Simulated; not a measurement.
A geometry from early in the relaxation of O on the 1x1 (111) surface of fcc Al, one in a 1x1 cell, started at the site 'hollow Al-Al-Al over Al at depth 4.6 Å'.

```yaml
crystal:
  lattice:
    - [2.85810, 0.00000, 0.00000]
    - [-1.42905, 2.47518, 0.00000]
    - [0.00000, 0.00000, 26.50000]
  atoms:
    - { symbol: Al, position: [0.33333, 0.66667, 0.36842] }
    - { symbol: Al, position: [0.66667, 0.33333, 0.45674] }
    - { symbol: Al, position: [0.00000, 0.00000, 0.54326] }
    - { symbol: Al, position: [0.33333, 0.66667, 0.63158] }
    - { symbol: O, position: [0.66667, 0.33333, 0.66856] }
```

Model: 5-atom slab, 7.0 Å thick at the start under the adsorbate (thin: gaps and levels are the slab's own), 12x12x1 mesh, Fermi-Dirac 0.1 eV, dipole correction, one frame; symmetry of the start imposed; spin-polarised, no spin-orbit, no U, no dispersion correction.

**Question.** Which of the free atoms feel forces over three tenths of the largest in PBE, and what are they? Held atoms (counted from 1): 1, 2.

**Answer.** 

| atom | Fx (eV/Å) | Fy | Fz |
|---|---|---|---|
| Al4 | 0.00 | 0.00 | 3.66 |
| O5 | 0.00 | 0.00 | -3.64 |
